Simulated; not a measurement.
**TaSe2 (P-3m1, No. 164, 3 atoms in the cell; start mp-11324; undistorted form, which takes a superstructure on cooling)**

All values below come from PBE-D3(BJ) (PAW).

Cell: relaxed at this level.

For TaSe2 (P-3m1, No. 164, 3 atoms in the cell; start mp-11324; undistorted form, which takes a superstructure on cooling), the interlayer binding energy comes out as 39.1 meV/Å² and the layer repeat distance comes out as 6.149 Å.

Note: the relaxation could not lower the start's symmetry, so the cell can be a saddle point above a distorted one.

Spin–orbit coupling is not included.

Computed values are for the static lattice.

Computing time: roughly 50 core-seconds.

A start named mp-… is a Materials Project structure, which need not be a measured phase.
